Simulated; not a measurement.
A computed series for CaClF: pressure series

Start from CaClF (space group P4/nmm, No. 129).

```yaml
crystal:
  lattice:
    - [3.90704, 0.00000, 0.00000]
    - [0.00000, 3.90704, 0.00000]
    - [0.00000, 0.00000, 6.95881]
  atoms:
    - { symbol: Ca, position: [0.00000, 0.50000, 0.80699] }
    - { symbol: Ca, position: [0.50000, 0.00000, 0.19301] }
    - { symbol: Cl, position: [0.50000, 0.00000, 0.64580] }
    - { symbol: Cl, position: [0.00000, 0.50000, 0.35420] }
    - { symbol: F, position: [0.50000, 0.50000, 0.00000] }
    - { symbol: F, position: [0.00000, 0.00000, 0.00000] }
```

Cell and atoms are relaxed at each pressure.

Levels (PAW): PBE (420 eV, no SOC); r2SCAN (500 eV, spin-orbit coupling left out).

The base cell above is that of PBE; each level relaxes its own structures.

```json
[
 {"case": "pressure 0.3 GPa", "band gap, PBE": "5.66 eV", "band gap, r2SCAN": "6.28 eV"},
 {"case": "pressure 0.7 GPa", "band gap, PBE": "5.67 eV", "band gap, r2SCAN": "6.28 eV"},
 {"case": "pressure 1.5 GPa", "band gap, PBE": "5.65 eV", "band gap, r2SCAN": "6.27 eV"},
 {"case": "pressure 3 GPa", "band gap, PBE": "5.62 eV", "band gap, r2SCAN": "6.24 eV"},
 {"case": "pressure 5 GPa", "band gap, PBE": "5.58 eV", "band gap, r2SCAN": "6.20 eV"},
 {"case": "pressure 7.5 GPa", "band gap, PBE": "5.54 eV", "band gap, r2SCAN": "6.14 eV"},
 {"case": "pressure 10 GPa", "band gap, PBE": "5.49 eV", "band gap, r2SCAN": "6.09 eV"}
]
```

PBE lies below r2SCAN in every row, by 0.60 eV to 0.62 eV. Near ties aside, they put the cases in the same order.

Load acts through the strain it causes; cell and atoms are relaxed under it. No phonon test of stability was made. Competing high-pressure phases were not computed.
